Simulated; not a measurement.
The structure below, a hypothetical layered form of CeO2 (the real oxide is fluorite), was relaxed with the program, PBEsol-D3(BJ), PAW, cutoff 420 eV, no SOC.

```xyz
6
Lattice="3.5651 0.0000 0.0000 -1.7826 3.0875 0.0000 0.0000 0.0000 9.9590" Properties=species:S:1:pos:R:3 pbc="T T T"
O      0.0000     2.0583     4.0854
Ce     0.0000     0.0000     4.9795
O      1.7826     1.0292     5.8735
O      1.7826     1.0292     9.0649
Ce     0.0000     0.0000     0.0000
O      0.0000     2.0583     0.8940
```

### Question
Find the space group and the Wyckoff positions.

### Answer
Space group P6₃/mmc (No. 194); a = b = 3.5651 Å, c = 9.9590 Å, α = β = 90.00°, γ = 120.00°

| atom | site | symmetry | x | y | z |
|---|---|---|---|---|---|
| O | 4f | 3m. | 0.3333 | 0.6667 | 0.0898 |
| Ce | 2a | -3m. | 0.0000 | 0.0000 | 0.0000 |

The state of the f shell was not checked for lower solutions. No symmetry-breaking start was tried, so stability is untested. No spin polarisation for CeO2.
